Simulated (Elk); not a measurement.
## Convergence study of the basis cutoff for Sn (R-3m, 2 atoms in the cell)

```xyz
2
Lattice="0.0000 3.2542 3.2542 3.2542 0.0000 3.2542 3.2542 3.2542 0.0000" Properties=species:S:1:pos:R:3 pbc="T T T"
Sn     0.0289     0.0289     0.0289
Sn     1.6271     1.6271     1.6271
```

Method of the run: PBE, all-electron FP-LAPW, Elk's shipped species files, LAPW+lo basis (Elk).

Base settings: xctype = 20; rgkmax = 7.5; swidth = 0.000734986 Ha; ngridk = 3 3 3; gmaxvr = 16 1/bohr; nxoapwlo = 1; maxscl = 100.

The mesh stays at the base's, so the ladder's end is converged at best in this setting alone.

Only quantities that move along the ladder and can be compared are tabulated.

The starting cell has typed, rounded lattice constants, without a prior relaxation at this level. Its lattice was rescaled by up to half a per cent. One atom was moved a little off its site on purpose. Values depend on the basis (sphere radii, cutoffs, local orbitals), which need not be converged. Without a gap this mesh is coarse (it stands for a supercell whose shortest vector is 14 Å).

| rgkmax | free energy less the last step's (meV/atom) |
|---|---|
| 4.44 | 6491.54 |
| 4.74 | 5165.27 |
| 5.03 | 4275.33 |
| 5.3 | 3057.71 |
| 5.56 | 2415.40 |
| 5.81 | 1815.88 |
| 6.27 | 1148.64 |
| 6.71 | 658.64 |
| 7.12 | 376.55 |
| 7.5 | 249.04 |
| 7.87 | 142.54 |
| 8.22 | 80.17 |
| 8.71 | 38.72 |
| 9.19 | 15.45 |
| 9.92 | 0.00 |

Coarsest rgkmax that holds the free energy within 5 meV/atom: not settled: the last two steps still differ by 15 meV/atom, over half the tolerance, so the ladder does not show it.
